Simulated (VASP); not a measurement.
## TlBr: stress against strain

TlBr (CsCl type, Pm-3m, 29.899 Å³/atom and stress up to 0.07 GPa in the relaxed cell, cube axes along x, y and z) under a strain ε along a cube axis (axis z), the other axes held. PBEsol in VASP (plane waves, PAW), 480 eV, 8×8×8 Γ-centred mesh, Gaussian smearing 0.05 eV; ions are relaxed, or left where forces stay under 0.02 eV/Å, within the symmetry of each cell. Against the start cell, which lies near the measured one, the relaxed cell differs by -5.9 % in volume; the values below rest on it. Stress is positive for a compressed cell.

Here s stands for strain and y for stress zz.

| strain (%) | stress zz (GPa) |
|---|---|
| -1.50 | 0.75 |
| -1.00 | 0.52 |
| -0.50 | 0.29 |
| 0.00 | 0.07 |
| 0.50 | -0.15 |
| 1.00 | -0.36 |
| 1.50 | -0.57 |
| 3.00 | ? |

**Question.** Using a straight line, estimate the missing y at s = 3.00 from the other rows, showing the fit.

**Answer.** Means: s 0, y 0.079. About the means, the sum of products is -3.0800 and the sum of squares of s is 7.0000; the slope is their ratio. Least squares gives y = 0.079 - 0.4400·s. Residuals (row less fit): 0.011, 0.001, -0.009, -0.009, -0.009, 0.001, 0.011; standard error 0.010 (degrees of freedom: 5). The slope gives the elastic constant C11 = 44.0 ± 0.4 GPa (± standard error of the fit, which holds the terms cut off). At the withheld row, y = 0.079 - 0.4400 × 3.0 = -1.241 GPa. The calculation gives -1.17 GPa, 0.071 GPa above the prediction (3.7 % of the range of y in the table). The row lies outside the fitted rows, so this is an extrapolation. From the scatter of the fitted rows alone, a prediction at this place has a standard error of 0.015 GPa, so the miss is 4.7 times that.

A polynomial of degree 2 through the 12 other runs of the series gives -1.16 there, so most of the miss is curvature that the fit leaves out. The primitive cell is held to its symmetry, so no polar or other symmetry-lowering distortion under strain is tested. Spin-orbit coupling is left out, which can shift these values for the heavy elements here. Rows are the converged runs of the series near zero and its far end, less any whose ions stayed unrelaxed beside relaxed ones; series whose fitted rows scatter by over a few per cent of the range, as at a crossing or softening among them, aren't shown in this form. Most that stay on the fit to the last digits aren't either.
